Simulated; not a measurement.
# HgSe, response to strain

Take HgSe in the zinc blende structure (space group F-43m, No. 216; a = 6.063 Å) as the base. Axes: x, y, z lie along the cube axes.

Strains are applied to the cell and any free atomic positions relax.

All numbers come from LDA (PAW; 420 eV plane waves; scalar-relativistic without spin-orbit coupling).

Notes on the quantities. pressure: mean of the normal stresses, compression positive; energy relative to the base: free energy F.

```
case                            shortest interatomic distance  pressure  energy relative to the base
------------------------------  -----------------------------  --------  ---------------------------
base                                                  2.625 Å   0.0 GPa                   0 meV/atom
uniaxial strain ε_zz = −3.00 %                              ?   1.9 GPa                +5.5 meV/atom
uniaxial strain ε_zz = −2.00 %                        2.608 Å   1.2 GPa                +2.4 meV/atom
uniaxial strain ε_zz = −1.00 %                        2.617 Å   0.6 GPa                +0.6 meV/atom
uniaxial strain ε_zz = −0.50 %                        2.621 Å   0.3 GPa                +0.2 meV/atom
uniaxial strain ε_zz = +0.50 %                        2.630 Å  -0.3 GPa                +0.1 meV/atom
uniaxial strain ε_zz = +1.00 %                        2.634 Å  -0.6 GPa                +0.6 meV/atom
uniaxial strain ε_zz = +1.50 %                              ?  -0.8 GPa                +1.3 meV/atom
uniaxial strain ε_zz = +2.00 %                        2.643 Å  -1.1 GPa                +2.3 meV/atom
uniaxial strain ε_zz = +2.50 %                        2.647 Å  -1.4 GPa                            ?
```

### Question
Some entries are withheld; estimate them.

### Answer

- uniaxial strain ε_zz = −3.00 %, shortest interatomic distance: 2.599 Å
- uniaxial strain ε_zz = +1.50 %, shortest interatomic distance: 2.639 Å
- uniaxial strain ε_zz = +2.50 %, energy relative to the base: +3.6 meV/atom

The mesh was chosen for an insulator and is coarse for the gapless case. Stability against distortions was not tested. The final runs are not spin-polarised.
